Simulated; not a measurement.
Start from HfC in the rock salt structure (space group Fm-3m, No. 225; a = 4.6513 Å; relaxed with 0.1 eV smearing). Axes: x, y, z lie along the cube axes.

The values are results of PBE, no spin-orbit coupling, not measurements.

Base values:

| Property | Value |
|---|---|
| Pressure | 0.0 GPa |

The change: tensile biaxial strain of 2.50 % in the plane normal to [111], as in epitaxy on a mismatched substrate; the out-of-plane cell vector and the atoms relax.

Task: How does this affect the pressure?

Result: The pressure (mean of the normal stresses, compression positive) goes from zero to -7.9 GPa.

Task: Predict the new ratio −ε⊥/ε∥.

Result: The ratio −ε⊥/ε∥ comes out as 0.52.

Whether these cells are dynamically stable was not tested. The final runs are not spin-polarised.
